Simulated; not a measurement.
Base system: CsSnI$_{3}$ in the cubic perovskite structure (space group Pm-3m, No. 221).

```yaml
crystal:
  lattice:
    - [6.27131, 0.00000, 0.00000]
    - [0.00000, 6.27131, 0.00000]
    - [0.00000, 0.00000, 6.27131]
  atoms:
    - { symbol: Cs, position: [0.00000, 0.00000, 0.00000] }
    - { symbol: Sn, position: [0.50000, 0.50000, 0.50000] }
    - { symbol: I, position: [0.50000, 0.00000, 0.50000] }
    - { symbol: I, position: [0.00000, 0.50000, 0.50000] }
    - { symbol: I, position: [0.50000, 0.50000, 0.00000] }
```

Cartesian axes are those of the cell as printed.

Method: PBE (PAW; 420 eV plane waves; no spin-orbit coupling).

Before the change:

Shortest interatomic distance: 3.136 Å

Now apply this change: biaxial strain +2.40 %, plane normal [001], relaxed out of plane (Cartesian); in-plane vectors clamped, the third vector and the atoms free.

Task: What does the calculation give for the energy relative to the base, out-of-plane strain and shortest interatomic distance after the change?

Result: The energy rises by 5.2 meV/atom; the out-of-plane strain is -0.39 %; the shortest interatomic distance falls by 0.012 Å, from 3.136 Å to 3.124 Å.

Whether these cells are dynamically stable was not tested. Many cubic perovskites are stable only at high temperature; tilts and polar distortions were not tested.
